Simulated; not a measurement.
## CdF2, response to strain

Consider CdF2 in the fluorite structure (space group Fm-3m, No. 225; a = 5.3840 Å). Axes: x, y, z lie along the cube axes.

Strains are applied to the cell and any free atomic positions relax.

Method: PBEsol (PAW; 420 eV plane waves; no SOC).

```tsv
uniaxial strain ε_zz (%)	band gap (eV)
0	2.94
0.5	2.92
1	?
1.5	2.88
2	2.85
2.5	2.83
3	2.81
```

Q: Fit E_g = E₀ + Dε (ε in %) to the rows shown and predict the withheld row.

A: Least squares on the printed values gives E₀ = 2.94 eV, D = -44.1 meV per % of strain (largest residual 0.00 eV); this predicts 2.90 eV, and the run gives 2.90 eV, in agreement.

Gaps are Kohn–Sham eigenvalue differences; semilocal functionals usually give less than the measured gap. Stability against distortions was not tested.
